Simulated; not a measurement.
# A computed series for HfN: response to strain

Start from HfN in the rock salt structure (space group Fm-3m, No. 225; a = 4.548 Å; relaxed with 0.1 eV smearing). Axes: x, y, z lie along the cube axes.

Strains are applied to the cell and any free atomic positions relax; under stress the whole cell relaxes.

Method: PBE, no spin-orbit coupling.

Notes on the quantities. energy relative to the base: free energy F.

```tsv
change	energy relative to the base	volume per atom	space group
base	0 meV/atom	11.76 Å³	Fm-3m (No. 225)
isotropic strain +0.90 %	+6.8 meV/atom	12.08 Å³	Fm-3m (No. 225)
uniaxial strain ε_yy = −4.11 %	+42 meV/atom	11.28 Å³	I4/mmm (No. 139)
tensor shear ε_yz = +3.47 %	+21 meV/atom	11.75 Å³	Immm (No. 71)
uniaxial stress, 5 GPa compression along z	+1.6 meV/atom	11.69 Å³	I4/mmm (No. 139)
uniaxial stress, 3 GPa tension along x	+0.6 meV/atom	11.81 Å³	I4/mmm (No. 139)
```

Stability under load was not tested beyond the relaxation. All final runs are without spin polarisation. An odd electron count without spin: HfN.
